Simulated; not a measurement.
## NH3 on the (100) surface of silicon (2x1 dimers with OH on every atom; a constructed slab, bottom: dihydride, held), one in a cell of 60 Å², started at the site 'top H #2'

The numbers are results of HSE06, at the PBE geometry (plane waves to 420 eV, PAW), not measurements.

Set-up: 52 atoms, 12.6 Å thick at the start with caps and adatoms under the adsorbate (thin: gaps and levels are the slab's own); mesh 2x2x1; 0.01 eV smearing; dipole correction on; single point; on the structure that PBE left under its start's symmetry; no spin, no spin-orbit, no U, no dispersion correction. At the end no host atom lies within bonding distance. In PBE it is, or lies within 0.03 eV of, the lowest of the starts that converged; the order may differ at this level.

| Quantity | Value |
|---|---|
| adsorption energy against NH3(g) at the same level | -0.55 eV |
| gap of the slab on its k-mesh | 1.61 eV |
| highest filled level below the top vacuum level | 4.22 eV |
| change of the step from the bottom to the top vacuum level, against the clean slab | -0.79 eV |
| height of the binding atom over the mean of the host atoms within 0.3 Å of the top one | 0.928 Å |
| nearest host atoms of the binding atom | H at 1.65 Å, O at 2.67 Å, O at 2.96 Å |
| caution | the clean host was not checked against rearrangement in a larger or rattled cell |
| note | in the relaxation the adsorbate left its starting site by 1.1 Å |
| cost | around 60 core-minutes (rough) |

A negative adsorption energy means that the adsorbate is more stable on the surface than in its reference.
